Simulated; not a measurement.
System: L1₀ (CuAu-type) FePd. Method: r²SCAN-D4 (PAW).

Numerical settings: plane-wave cutoff 560 eV, 20×20×16 k mesh (along the axes of the cell as run), Fermi–Dirac smearing 0.05 eV, spin-polarised with parallel moments, scalar-relativistic PAW data made under PBE.

Computed at the level's own relaxed cell.

Q: Give the computed equilibrium volume per atom, magnetic moment (largest site, within a sphere), c axis length (two-atom tetragonal cell) and pressure derivative B′ of the bulk modulus.

A: 
- equilibrium volume per atom = 13.59 Å³/atom
- magnetic moment (largest site, within a sphere) = 3.25 μB
- c axis length (two-atom tetragonal cell) = 3.731 Å
- pressure derivative B′ of the bulk modulus = 5.0

The run finds no gap.

Note: the bulk modulus comes from volumes at which shape and atoms were relaxed.

Moments are spin moments.

Static lattice: no zero-point or thermal effects.
